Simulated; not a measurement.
**Pressure series in Ba2TiO4**

The reference is Ba2TiO4 (space group P4/mmm, No. 123; a = 3.9277 Å, c = 8.5441 Å; a cell from a computed database, its experimental status unchecked).

Cell and atoms are relaxed at each pressure.

Levels (PAW): r2SCAN+rVV10 (500 eV, scalar-relativistic without spin-orbit coupling); HSE06 (420 eV, scalar-relativistic without spin-orbit coupling).

Band gaps by level, all at the geometries relaxed with r2SCAN+rVV10:

| case | r2SCAN+rVV10 | HSE06 |
|---|---|---|
| base | 2.36 eV | not given |
| pressure 0.3 GPa | 2.36 eV | 3.47 eV |
| pressure 0.7 GPa | 2.35 eV | 3.46 eV |
| pressure 1.5 GPa | 2.32 eV | 3.43 eV |
| pressure 3 GPa | 2.29 eV | ? |
| pressure 5 GPa | 2.26 eV | 3.37 eV |
| pressure 7.5 GPa | 2.22 eV | 3.33 eV |
| pressure 10 GPa | 2.19 eV | ? |

Q: Complete the table.

A: 
- pressure 3 GPa, HSE06: 3.40 eV
- pressure 10 GPa, HSE06: 3.30 eV

Single points use the geometry relaxed with r2SCAN+rVV10. HSE06 was sampled on its mesh, a few special points and the semilocal edge points, so its gap is an upper bound. Load acts through the strain it causes; cell and atoms are relaxed under it. No phonon test of stability was made. No other phases were tried under pressure. The final runs are not spin-polarised.
